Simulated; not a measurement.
A structure of (Sc,Zr)Al3 alloy cell Al24ScZr7 (Cu3Au (L1_2) type start) off equilibrium:

```xyz
32
Lattice="8.2041 0.0000 0.0000 0.0000 8.2041 0.0000 0.0000 0.0000 8.2041" Properties=species:S:1:pos:R:3 pbc="T T T"
Zr     0.0000     0.0000     0.0000
Zr     0.0000     0.0000     4.1020
Zr     0.0000     4.1020     0.0000
Sc     0.0000     4.1020     4.1020
Zr     4.1020     0.0000     0.0000
Zr     4.1020     0.0000     4.1020
Zr     4.1020     4.1020     0.0000
Zr     4.1020     4.1020     4.1020
Al     2.0509     0.0000     2.0512
Al     2.0509     0.0000     6.1529
Al     2.0522     4.1020     2.0498
Al     2.0522     4.1020     6.1543
Al     6.1532     0.0000     2.0512
Al     6.1532     0.0000     6.1529
Al     6.1518     4.1020     2.0498
Al     6.1518     4.1020     6.1543
Al     0.0000     2.0498     2.0498
Al     0.0000     2.0498     6.1543
Al     0.0000     6.1543     2.0498
Al     0.0000     6.1543     6.1543
Al     4.1020     2.0512     2.0512
Al     4.1020     2.0512     6.1529
Al     4.1020     6.1529     2.0512
Al     4.1020     6.1529     6.1529
Al     2.0509     2.0512     0.0000
Al     2.0522     2.0498     4.1020
Al     2.0509     6.1529     0.0000
Al     2.0522     6.1543     4.1020
Al     6.1532     2.0512     0.0000
Al     6.1518     2.0498     4.1020
Al     6.1532     6.1529     0.0000
Al     6.1518     6.1543     4.1020
```

Level of theory: PBE (plane waves to 420 eV, PAW). No spin–orbit coupling. Its k-point mesh 4×4×4, Fermi–Dirac width 0.05 eV.

### Question
What forces act on the atoms (eV/Å, in the order given), and what is the pressure?

### Answer
| atom | Fx | Fy | Fz |
|---|---|---|---|
| Zr1 | 0.000 | 0.000 | 0.000 |
| Zr2 | 0.000 | 0.000 | 0.000 |
| Zr3 | 0.000 | 0.000 | 0.000 |
| Sc4 | 0.000 | 0.000 | 0.000 |
| Zr5 | 0.000 | 0.000 | 0.000 |
| Zr6 | 0.000 | 0.000 | 0.000 |
| Zr7 | 0.000 | 0.000 | 0.000 |
| Zr8 | 0.000 | 0.000 | 0.000 |
| Al9 | -0.004 | 0.000 | 0.004 |
| Al10 | -0.004 | 0.000 | -0.004 |
| Al11 | -0.079 | 0.000 | 0.079 |
| Al12 | -0.079 | 0.000 | -0.079 |
| Al13 | 0.004 | 0.000 | 0.004 |
| Al14 | 0.004 | 0.000 | -0.004 |
| Al15 | 0.079 | 0.000 | 0.079 |
| Al16 | 0.079 | 0.000 | -0.079 |
| Al17 | 0.000 | 0.079 | 0.079 |
| Al18 | 0.000 | 0.079 | -0.079 |
| Al19 | 0.000 | -0.079 | 0.079 |
| Al20 | 0.000 | -0.079 | -0.079 |
| Al21 | 0.000 | 0.004 | 0.004 |
| Al22 | 0.000 | 0.004 | -0.004 |
| Al23 | 0.000 | -0.004 | 0.004 |
| Al24 | 0.000 | -0.004 | -0.004 |
| Al25 | -0.004 | 0.004 | 0.000 |
| Al26 | -0.079 | 0.079 | 0.000 |
| Al27 | -0.004 | -0.004 | 0.000 |
| Al28 | -0.079 | -0.079 | 0.000 |
| Al29 | 0.004 | 0.004 | 0.000 |
| Al30 | 0.079 | 0.079 | 0.000 |
| Al31 | 0.004 | -0.004 | 0.000 |
| Al32 | 0.079 | -0.079 | 0.000 |

Pressure: 0.25 GPa.
